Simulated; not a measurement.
Start of a relaxation of Mg-slab on MoS2 (a run towards one local minimum of the spacing) (MoS2 trigonal-prismatic (1H); facing Mg atop S, held by symmetry; layers strained to one cell):

```yaml
crystal:
  lattice:
    - [3.15398, 0.00000, 0.00000]
    - [-1.57699, 2.73143, 0.00000]
    - [0.00000, 0.00000, 31.70000]
  atoms:
    - { symbol: S, position: [0.66667, 0.33333, 0.28391] }
    - { symbol: Mo, position: [0.33333, 0.66667, 0.33312] }
    - { symbol: S, position: [0.66667, 0.33333, 0.38233] }
    - { symbol: Mg, position: [0.66667, 0.33333, 0.47382] }
    - { symbol: Mg, position: [0.00000, 0.00000, 0.55457] }
    - { symbol: Mg, position: [0.66667, 0.33333, 0.63533] }
    - { symbol: Mg, position: [0.00000, 0.00000, 0.71609] }
```

Computed with PBE+D3(BJ) (plane waves to 420 eV, PAW). Scalar-relativistic, without spin–orbit coupling; the runs are not spin-polarised. Its k-point mesh 15×15×1, Fermi–Dirac width 0.05 eV. A dipole correction is on.

Held fixed: the whole cell; x and y of atoms 6, 7 are held; free forces relaxed under 0.012 eV/Å.

Q: What does it relax into, and how much energy is released?

A: The energy falls by 0.053 eV, and the end has space group P3m1, which the start had and the run cannot lower; the largest move of an atom within the cell is 0.167 Å (S3).

```yaml
crystal:
  lattice:
    - [3.15398, 0.00000, 0.00000]
    - [-1.57699, 2.73143, 0.00000]
    - [0.00000, 0.00000, 31.70000]
  atoms:
    - { symbol: S, position: [0.66667, 0.33333, 0.28805] }
    - { symbol: Mo, position: [0.33333, 0.66667, 0.33748] }
    - { symbol: S, position: [0.66667, 0.33333, 0.38760] }
    - { symbol: Mg, position: [0.66667, 0.33333, 0.47003] }
    - { symbol: Mg, position: [0.00000, 0.00000, 0.55078] }
    - { symbol: Mg, position: [0.66667, 0.33333, 0.63145] }
    - { symbol: Mg, position: [0.00000, 0.00000, 0.71379] }
```
